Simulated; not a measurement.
Antifluorite Li₂S

Method: BLYP (plane waves, PAW).

Settings: plane-wave cutoff 520 eV, 10×10×10 k mesh, Fermi–Dirac smearing 0.01 eV, scalar-relativistic PAW data made under PBE.

Cell: measured lattice: a = 5.710 Å, b = 5.710 Å, c = 5.710 Å, α = 90.00°, β = 90.00°, γ = 90.00°.

For antifluorite Li₂S, the band gap comes out as 3.63 eV (indirect). The smallest direct gap on the k points sampled is 4.46 eV.

Note: cell and atoms aren't relaxed at this level (pressure 1.1 GPa).

The computed numbers hold no vibrational or temperature effects.
